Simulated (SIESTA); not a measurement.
# Several settings converged on a (100) slab of PbI2 (cut from a parent of space group no. 186; 6 atoms in the cell)

```xyz
6
Lattice="4.6409 0.0000 0.0000 0.0000 14.6240 0.0000 0.0000 0.0000 16.6794" Properties=species:S:1:pos:R:3 pbc="T T T"
Pb     1.1602     7.3135     7.0000
Pb     1.1602     0.0015     9.6794
I      1.1602    12.7426     7.0000
I      1.1602     5.4306     9.6794
I      3.4807     1.8799     8.3397
I      3.4807     9.1919     8.3397
```

Base method: LDA PW92, numerical atomic orbitals DZP, PseudoDojo LDA standard norm-conserving potentials (rewritten from UPF to PSML) (SIESTA).

Base settings: XC.functional = LDA; XC.authors = PW92; potentials = PseudoDojo LDA standard; PAO.BasisSize = DZP; PAO.EnergyShift = 0.005 Ry; MeshCutoff = 400 Ry; kgrid.MonkhorstPack = 5 2 1; OccupationFunction = FD; ElectronicTemperature = 232.09 K; MaxSCFIterations = 150.

Core times come from one kind of shared machine, to one figure; runs under 30 s give none.

**The vacuum**

The mesh stays at the base's, so the ladder's end is converged at best in this setting alone.

Only quantities that move along the ladder and can be compared are tabulated; forces are left out, as grid noise moves with the cell.

| vacuum between outermost atoms (Å) | free energy less the last step's (meV/atom) | gap on the mesh (eV) |
|---|---|---|
| 3.0 | -191.69 | 1.378 |
| 4.0 | -130.34 | 1.156 |
| 5.0 | -59.20 | 1.078 |
| 6.0 | -23.57 | 1.040 |
| 7.0 | -10.60 | 1.019 |
| 8.0 | -6.46 | 1.002 |
| 10.0 | -2.64 | 0.986 |
| 12.0 | -1.10 | 0.979 |
| 14.0 | -0.45 | 0.976 |
| 17.0 | -0.10 | 0.975 |
| 20.0 | -0.03 | 0.975 |
| 25.0 | 0.02 | 0.974 |
| 30.0 | 0.00 | 0.975 |

Smallest vacuum between outermost atoms (Å) that holds the free energy within 0.5 meV/atom of the last step, with all finer ones: 14.0; the step before is off by 1.1 meV/atom.

Smallest vacuum between outermost atoms (Å) that holds the gap on the mesh within 0.02 eV of the last step, with all finer ones: 10.0; the step before is off by 0.028 eV.

**The k-point mesh**

Only quantities that move along the ladder and can be compared are tabulated.

| kgrid.MonkhorstPack | free energy less the last step's (meV/atom) | largest difference of a force vector from the last step's (eV/Å) |
|---|---|---|
| 2 1 1 | 40.21 | 0.024 |
| 3 1 1 | 6.21 | 0.006 |
| 4 2 1 | 1.23 | 0.003 |
| 5 2 1 | 0.26 | 0.000 |
| 6 2 1 | 0.06 | 0.000 |
| 7 3 1 | 0.02 | 0.000 |
| 8 3 1 | 0.00 | 0.000 |
| 10 3 1 | 0.00 | 0.000 |
| 11 4 1 | 0.00 | 0.000 |
| 13 5 1 | 0.00 | 0.000 |

Coarsest kgrid.MonkhorstPack that holds the forces within 0.02 eV/Å of the last step, with all finer ones: 3 1 1; the step before is off by 0.024 eV/Å.

Coarsest kgrid.MonkhorstPack that holds the free energy within 0.5 meV/atom of the last step, with all finer ones: 5 2 1; the step before is off by 1.2 meV/atom.

**The depth of the slab**

Surface energy = (E_slab − N e_bulk)/2A, with e_bulk from the bulk crystal on its finest mesh (683 k-points); errors per atom of slab and bulk, whose meshes differ, grow with N.

The mesh stays at the base's, so the ladder's end is converged at best in this setting alone.

Only quantities that move along the ladder and can be compared are tabulated; forces are left out, as grid noise moves with the cell.

| atoms | unrelaxed surface energy (J/m²) | core time / last (rough) |
|---|---|---|
| 6 | 0.581 | 0.3 |
| 12 | 0.761 | 0.6 |
| 18 | 0.818 | 0.9 |
| 24 | 0.836 | 1 |

Smallest size that holds the unrelaxed surface energy within 0.1 J/m² of the last step, with all finer ones: 12; the step before is off by 0.25 J/m².

On the base run: the starting cell comes from a database of computed structures (which also holds hypothetical and non-ambient phases and stackings), without a prior relaxation at this level. The slab is cut from that crystal, and its faces are unrelaxed. Its lattice was rescaled by up to half a per cent. Spin-orbit coupling is off. Spin polarisation is off, though cut faces can carry moments; a gap of a slab can lie between surface states. Values carry the incompleteness of an atom-centred basis. In the base run, forces exceed 1 eV/Å.
